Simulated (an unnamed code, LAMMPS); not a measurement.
Ge well of 16 atomic layers along [001] in random Si0.3Ge0.7, interfaces one step of a layer

Cell 17.02 × 17.02 × 57.48 Å, Si110Ge610, 720 atoms. Prepared with Tersoff's 1989 multicomponent potential (SiCGe.tersoff) (LAMMPS): minimisation of the atoms in this fixed cell, which is stretched for that potential (pressure -2.9 GPa). 

That structure was relaxed on in the same fixed cell with PBE, support functions at accuracy medium on the grid of 370 eV in the unnamed code. Basis: localised support functions (accuracy medium) on a full density matrix. k-points: zone centre alone; occupations: Fermi-Dirac, 0.010 eV; spin polarisation not allowed. Scalar-relativistic, no spin-orbit coupling.

### Question
What does DFT change in the classical structure?

### Answer
The energy falls by 0.4 meV an atom over 3 steps; atoms move by 0.027 Å root mean square, 0.06 Å at most.
| quantity | classical minimum | after DFT steps |
|---|---|---|
| 4-fold atoms (%) | 100.0 | 100.0 |
| spread of bond angles (°) | 0.9 | 1.1 |
